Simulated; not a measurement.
# Na, element substitutions

Start from Na in the bcc (W type) structure (space group Im-3m, No. 229; a = 4.171 Å).

Each row replaces one element on all its sites; cell and atoms are relaxed.

Levels (PAW): PBEsol (420 eV, scalar-relativistic without spin-orbit coupling); r2SCAN (500 eV, no SOC).

Pressures by level, all at the geometries relaxed with PBEsol:

```json
[
 {"case": "base", "PBEsol": "0.0 GPa", "r2SCAN": "0.3 GPa"},
 {"case": "Na → Mg", "PBEsol": "0.0 GPa", "r2SCAN": "0.1 GPa"},
 {"case": "Na → Rb", "PBEsol": "0.0 GPa", "r2SCAN": "0.3 GPa"},
 {"case": "Na → Li", "PBEsol": "0.0 GPa", "r2SCAN": "[?]"}
]
```

Q: Complete the table.

A: 
- Na → Li, r2SCAN: 0.5 GPa

Single points use the geometry relaxed with PBEsol. Their cutoffs differ, which shifts pressures a little. No phonon test of stability was made. For Mg in this form, whether it has been made was not checked. All final runs are without spin polarisation. This is not the structure that Mg has at room temperature and ambient pressure.
